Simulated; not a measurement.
Starting geometry of a relaxation of a model of amorphous Ti20Al18C12, as a machine-learned potential (CHGNet) left it. It is a model cell: composition and starting density were chosen by hand, and all elements were melted together.

```xyz
50
Lattice="8.8677 0.0000 0.0000 0.0000 8.8677 0.0000 0.0000 0.0000 8.8677" Properties=species:S:1:pos:R:3 pbc="T T T"
Ti     3.7158     6.8173     5.1811
Ti     2.7606     6.8964     2.3486
Ti     1.7015     1.9502     2.8482
Ti     0.0857     5.9983     3.3611
Ti     8.6924     3.7515     1.5701
Ti     5.1317     8.8254     7.2599
Ti     6.5990     7.5940     4.2889
Ti     0.5042     3.2657     5.6356
Ti     3.0208     1.7039     5.8094
Ti     2.9297     5.0392     7.4696
Ti     1.4618     2.0709     8.3372
Ti     0.5095     8.5930     1.4224
Ti     1.2046     8.3750     4.3015
Ti     8.0405     1.4047     3.2963
Ti     5.9987     6.0627     6.7008
Ti     7.0105     4.1449     4.2086
Ti     7.9753     0.6648     6.2838
Ti     2.2111     8.1883     7.4858
Ti     5.0858     5.3743     2.7146
Ti     2.2878     4.4809     4.0163
Al     3.4441     0.4891     0.9406
Al     8.0365     7.5601     8.0853
Al     2.8575     4.1474     1.2365
Al     1.1072     6.1292     0.4412
Al     4.5928     4.0388     5.5019
Al     4.5271     6.8142     0.3034
Al     7.2860     6.4563     1.4850
Al     6.0187     8.7997     1.6688
Al     7.5574     1.4680     0.0215
Al     4.0194     0.1112     3.6488
Al     6.1159     2.7202     1.8532
Al     8.4984     4.6469     7.8012
Al     0.7858     6.2251     6.0396
Al     4.1095     2.7669     3.2480
Al     6.7004     3.0247     6.8103
Al     6.0203     4.5779     0.0953
Al     5.8036     1.5462     4.8510
Al     4.3647     2.6501     8.2722
C      2.2853     8.8617     2.5088
C      0.2055     3.7428     3.6098
C      5.5322     5.6963     4.7037
C      3.3085     1.0410     7.8611
C      4.0273     6.9547     7.1947
C      0.2577     1.7522     1.3237
C      1.1722     0.9212     6.2500
C      2.5935     3.7410     5.9476
C      8.2363     8.1005     3.1500
C      1.8737     6.4116     4.2696
C      6.9253     7.8215     6.3820
C      0.7816     1.3975     4.8974
```

These are PBE, scalar-relativistic without spin-orbit coupling (plane waves to 420 eV, PAW) values and carry that method's errors. Sampling: one k-point at (1/4, 1/4, 1/4); Fermi-Dirac width 0.1 eV; no spin polarisation. One k-point is coarse where levels lie close to the Fermi energy, as here: forces can move by some tenths of an eV/Å on a denser mesh. The cell may change its volume and shape.

Neighbours within Ti-Ti 3.68 Å, Ti-Al 3.46 Å, Ti-C 2.74 Å, Al-Al 3.00 Å, Al-C 2.40 Å, C-C 1.68 Å count as bonded.

Task: What does the relaxation do?

Result: The energy falls by 30 meV/atom in 13 steps, and the largest force component goes from 0.77 to 0.017 eV/Å. The run converged. The volume changes by +1.7 %, to 709.0 Å³ (the energy change holds a step of up to some meV/atom where a fresh plane-wave basis is taken at the new cell). Stress components of up to 0.1 GPa stay. Mean coordination at one set of cut-offs (metal atoms count anions alone where O, N, F or Cl are present): Ti 15.20 to 14.70, Al 10.11 to 9.83, C 6.00 to 6.08.

Task: Which 6 atoms move most, and how (Å, apart from the cell's own change and a common shift)?

Result: 
```csv
atom,dx,dy,dz
Al38,-0.40,0.17,-0.30
Al31,0.22,0.26,0.36
Ti16,0.24,0.17,0.39
C46,0.25,-0.24,0.31
Al28,-0.20,0.35,0.17
Al32,-0.36,0.06,-0.13
```
